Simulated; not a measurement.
We look at the energy to turn HC (C222₁) into free benzene molecules, per molecule. The solid is made of covalent threads of CH units with single C–C bonds, not of benzene molecules, so this is the energy of a reaction that breaks C–C bonds, not of sublimation. Reaction: 6 HC (C222₁) → C6H6 (gas).

HC (C222₁), 56 atoms in the cell; this is a structure built by hand that this text hasn't matched to a measured one, k-point mesh 6×6×3 on the run's own vectors.
```yaml
crystal:
  lattice:
    - [6.35058, 0.00000, 0.00000]
    - [-3.17529, 5.51829, 0.00000]
    - [0.00000, 0.00000, 11.42621]
  atoms:
    - { symbol: C, position: [0.20095, 0.00462, 0.47349] }
    - { symbol: C, position: [0.15770, 0.22456, 0.45569] }
    - { symbol: C, position: [0.22862, 0.10165, 0.68760] }
    - { symbol: C, position: [0.06909, 0.22439, 0.66979] }
    - { symbol: C, position: [0.21229, 0.17961, 0.90149] }
    - { symbol: C, position: [0.96732, 0.17961, 0.88422] }
    - { symbol: C, position: [0.15529, 0.22439, 0.11593] }
    - { symbol: C, position: [0.87302, 0.10165, 0.09812] }
    - { symbol: C, position: [0.06686, 0.22456, 0.33002] }
    - { symbol: C, position: [0.80367, 0.00462, 0.31222] }
    - { symbol: C, position: [0.96104, 0.17785, 0.54474] }
    - { symbol: C, position: [0.76963, 0.90272, 0.52659] }
    - { symbol: C, position: [0.86691, 0.09728, 0.75913] }
    - { symbol: C, position: [0.78319, 0.82215, 0.74097] }
    - { symbol: C, position: [0.79905, 0.99538, 0.97349] }
    - { symbol: C, position: [0.84230, 0.77544, 0.95569] }
    - { symbol: C, position: [0.77138, 0.89835, 0.18760] }
    - { symbol: C, position: [0.93091, 0.77561, 0.16979] }
    - { symbol: C, position: [0.78771, 0.82039, 0.40149] }
    - { symbol: C, position: [0.03268, 0.82039, 0.38422] }
    - { symbol: C, position: [0.84471, 0.77561, 0.61593] }
    - { symbol: C, position: [0.12698, 0.89835, 0.59812] }
    - { symbol: C, position: [0.93314, 0.77544, 0.83002] }
    - { symbol: C, position: [0.19633, 0.99538, 0.81222] }
    - { symbol: C, position: [0.03896, 0.82215, 0.04474] }
    - { symbol: C, position: [0.23037, 0.09728, 0.02659] }
    - { symbol: C, position: [0.13309, 0.90272, 0.25913] }
    - { symbol: C, position: [0.21681, 0.17785, 0.24097] }
    - { symbol: H, position: [0.39214, 0.05738, 0.45820] }
    - { symbol: H, position: [0.32381, 0.39812, 0.47252] }
    - { symbol: H, position: [0.42239, 0.23081, 0.67221] }
    - { symbol: H, position: [0.17488, 0.42109, 0.68543] }
    - { symbol: H, position: [0.36957, 0.35993, 0.88479] }
    - { symbol: H, position: [0.99036, 0.35993, 0.90092] }
    - { symbol: H, position: [0.24621, 0.42109, 0.10029] }
    - { symbol: H, position: [0.80842, 0.23081, 0.11351] }
    - { symbol: H, position: [0.07431, 0.39812, 0.31320] }
    - { symbol: H, position: [0.66524, 0.05738, 0.32751] }
    - { symbol: H, position: [0.88052, 0.29371, 0.52946] }
    - { symbol: H, position: [0.58326, 0.86585, 0.54212] }
    - { symbol: H, position: [0.71741, 0.13415, 0.74360] }
    - { symbol: H, position: [0.58681, 0.70629, 0.75625] }
    - { symbol: H, position: [0.60786, 0.94262, 0.95820] }
    - { symbol: H, position: [0.67619, 0.60188, 0.97252] }
    - { symbol: H, position: [0.57761, 0.76919, 0.17221] }
    - { symbol: H, position: [0.82512, 0.57891, 0.18543] }
    - { symbol: H, position: [0.63043, 0.64007, 0.38479] }
    - { symbol: H, position: [0.00964, 0.64007, 0.40092] }
    - { symbol: H, position: [0.75379, 0.57891, 0.60029] }
    - { symbol: H, position: [0.19158, 0.76919, 0.61351] }
    - { symbol: H, position: [0.92569, 0.60188, 0.81320] }
    - { symbol: H, position: [0.33476, 0.94262, 0.82751] }
    - { symbol: H, position: [0.11948, 0.70629, 0.02946] }
    - { symbol: H, position: [0.41674, 0.13415, 0.04212] }
    - { symbol: H, position: [0.28259, 0.86585, 0.24360] }
    - { symbol: H, position: [0.41319, 0.29371, 0.25625] }
```

An isolated C6H6 molecule (singlet) in a box of 15 × 16 × 12 Å.
```xyz
12

C      0.0000     1.3965     0.0000
C      1.2094     0.6982     0.0000
C      1.2094    -0.6982     0.0000
C      0.0000    -1.3965     0.0000
C     -1.2094    -0.6982     0.0000
C     -1.2094     0.6982     0.0000
H      0.0000     2.4868     0.0000
H      2.1537     1.2434     0.0000
H      2.1537    -1.2434     0.0000
H      0.0000    -2.4868     0.0000
H     -2.1537    -1.2434     0.0000
H     -2.1537     1.2434     0.0000
```

Plane-wave PAW calculations with the program, its default PAW set, cutoff 420 eV, 500 eV for r2SCAN. The structures are at rest with PBE+D3(BJ); other levels are single points on them. HSE06 runs on coarser k-point meshes, mended by the PBE difference between the two meshes. Neutral cells; Fermi-Dirac smearing of at most 0.05 eV in the solids, energies taken to zero width. The lattices are those relaxed with PBE+D3(BJ), so at other levels the solids can be strained, which adds to the spread. Larger cells are relaxed from a start prepared with the learned potential CHGNet, on a coarser mesh till forces fall under 0.03 eV/Å, which some starts already meet. A dispersion term (D3(BJ), or D4 for r2SCAN) was computed beside these levels and is taken off wherever the name lacks it. No zero-point or thermal terms. The structures are the rest points that the relaxations reached, not proven lowest.

Problem. Predict the value from HSE06.

Solution. 0.60 eV, for 6 HC (C222₁) → C6H6 (gas).

Problem. What do the other levels give, and how wide is the spread?

Solution. 
| Level | value (eV) | less HSE06 |
|---|---|---|
| PBE+D3(BJ) | 0.88 | 0.28 |
| r2SCAN | 0.52 | -0.08 |
| r2SCAN+D4 | 0.86 | 0.26 |

The levels span 0.36 eV, from r2SCAN (0.52) to PBE+D3(BJ) (0.88).
